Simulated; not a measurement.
Consider this model of molten silicon carbide (Si₂₄C₄₀). The frame is taken from the liquid, at a set temperature of 3500 K (mean kinetic temperature of the stretch 3470 K), run with the CHGNet potential and a short-range wall. The volume is set by the preparation, not predicted. It is a model cell: composition and starting density were chosen by hand, and all elements were melted together. Levels lie close to the Fermi energy in this frame, and no moments were tried. The stretch lasted under a few ps.

```
CELL_PARAMETERS angstrom
      8.85182     0.00000     0.00000
      0.00000     8.85182     0.00000
      0.00000     0.00000     8.85182
ATOMIC_POSITIONS crystal
  Si 0.14539 0.29336 0.08471
  Si 0.47232 0.72510 0.48132
  Si 0.41294 0.46411 0.63103
  Si 0.90922 0.64365 0.80843
  Si 0.99580 0.42262 0.32864
  Si 0.37904 0.18263 0.76340
  Si 0.92972 0.62063 0.09365
  Si 0.55286 0.94164 0.21864
  Si 0.35621 0.93579 0.84213
  Si 0.01718 0.04371 0.99118
  Si 0.41108 0.09181 0.53421
  Si 0.13315 0.11097 0.46795
  Si 0.72819 0.13007 0.62437
  Si 0.28284 0.89119 0.17515
  Si 0.98600 0.95249 0.66236
  Si 0.04295 0.68515 0.40626
  Si 0.89591 0.91033 0.25664
  Si 0.47579 0.63709 0.16426
  Si 0.19778 0.71206 0.87963
  Si 0.53622 0.24177 0.09818
  Si 0.69361 0.44765 0.13973
  Si 0.80465 0.82157 0.56625
  Si 0.40367 0.34919 0.39773
  Si 0.07014 0.38818 0.76916
  C  0.50307 0.91657 0.52454
  C  0.07409 0.50494 0.12897
  C  0.79565 0.32437 0.52206
  C  0.95566 0.42468 0.56278
  C  0.78694 0.48680 0.67980
  C  0.61359 0.92700 0.64428
  C  0.77151 0.06072 0.05694
  C  0.38837 0.73407 0.81779
  C  0.42434 0.59844 0.85103
  C  0.13556 0.10815 0.25613
  C  0.80391 0.73317 0.24250
  C  0.09533 0.62439 0.74970
  C  0.64965 0.75350 0.15367
  C  0.17781 0.65575 0.63391
  C  0.89755 0.43401 0.92356
  C  0.35007 0.76271 0.30938
  C  0.53715 0.28411 0.88920
  C  0.15436 0.01688 0.13829
  C  0.31385 0.64886 0.56407
  C  0.77998 0.06423 0.21712
  C  0.79523 0.62042 0.37222
  C  0.22801 0.63514 0.35574
  C  0.27236 0.67665 0.06941
  C  0.66791 0.80633 0.99088
  C  0.63111 0.95091 0.98391
  C  0.83119 0.35139 0.80140
  C  0.36965 0.30580 0.21411
  C  0.06248 0.31735 0.59854
  C  0.44721 0.97029 0.03949
  C  0.62630 0.51396 0.61504
  C  0.69289 0.29479 0.77821
  C  0.68179 0.64171 0.49659
  C  0.73356 0.26690 0.36510
  C  0.02304 0.88379 0.46740
  C  0.22980 0.25682 0.90162
  C  0.02906 0.23994 0.24574
  C  0.83145 0.17062 0.29925
  C  0.19605 0.58314 0.17626
  C  0.03776 0.87241 0.85837
  C  0.51756 0.42949 0.22361
```

Method: PBE, scalar-relativistic without spin-orbit coupling (plane waves to 420 eV, PAW). Sampling: one k-point at (1/4, 1/4, 1/4); Fermi-Dirac width 0.1 eV; no spin polarisation. One k-point is coarse where levels lie close to the Fermi energy, as here: forces can move by some tenths of an eV/Å on a denser mesh.

Problem. What static pressure (without the ions' kinetic part) does the frame have on this sampling and cutoff?

Solution. 9.89 GPa

Problem. What forces act on the atoms?

Solution. 
```tsv
atom	Fx	Fy	Fz
Si1	2.07	2.26	-1.49
Si2	1.77	1.93	-2.58
Si3	1.24	-0.73	2.27
Si4	-3.88	1.48	0.80
Si5	-1.38	1.50	1.30
Si6	0.32	3.25	3.27
Si7	-4.65	1.43	-3.00
Si8	1.08	1.21	1.96
Si9	0.95	0.23	0.96
Si10	-2.09	-0.80	-2.92
Si11	-1.94	2.09	-2.30
Si12	1.45	0.00	1.79
Si13	0.10	1.24	1.62
Si14	4.52	-4.78	-2.05
Si15	0.91	1.77	2.67
Si16	-1.38	-0.16	3.06
Si17	3.59	-1.22	2.59
Si18	-2.00	-0.48	-0.01
Si19	-0.22	2.58	4.97
Si20	-1.11	-1.70	-1.67
Si21	3.72	-0.42	0.04
Si22	-3.08	-1.33	1.52
Si23	0.77	-1.07	2.58
Si24	2.40	-0.23	7.26
C25	1.63	0.62	2.08
C26	1.75	-3.98	1.89
C27	-0.13	-0.25	-2.34
C28	-3.05	-1.02	-4.60
C29	-0.74	-1.38	0.40
C30	1.98	1.59	-2.64
C31	-0.25	-1.07	-3.60
C32	2.67	2.64	-2.09
C33	0.87	-2.02	-0.56
C34	-1.34	3.49	4.61
C35	-2.87	-3.25	-1.12
C36	-1.46	-5.43	-0.34
C37	0.21	-0.02	-0.29
C38	0.94	0.93	-5.13
C39	1.19	-0.61	-1.02
C40	0.94	-2.74	3.45
C41	3.06	-0.95	-3.26
C42	-3.80	1.17	-1.15
C43	-1.90	-2.23	1.22
C44	-3.74	-4.73	-3.87
C45	0.84	0.65	-0.92
C46	3.07	-0.54	-5.26
C47	-0.11	-0.28	1.27
C48	2.70	-2.27	1.03
C49	-0.16	3.29	0.61
C50	-0.70	3.59	1.21
C51	-0.26	-0.06	-3.92
C52	1.54	-3.49	-4.64
C53	1.31	1.16	-0.55
C54	4.42	1.59	-1.68
C55	-6.15	-5.34	3.10
C56	-2.04	-0.66	-0.37
C57	0.93	1.82	3.94
C58	-1.57	0.69	-2.20
C59	-3.11	0.86	-1.52
C60	-1.14	-3.02	0.59
C61	2.23	5.26	2.13
C62	2.19	3.67	2.12
C63	1.22	1.71	0.07
C64	-4.32	2.54	0.68
```
(forces in eV/Å)
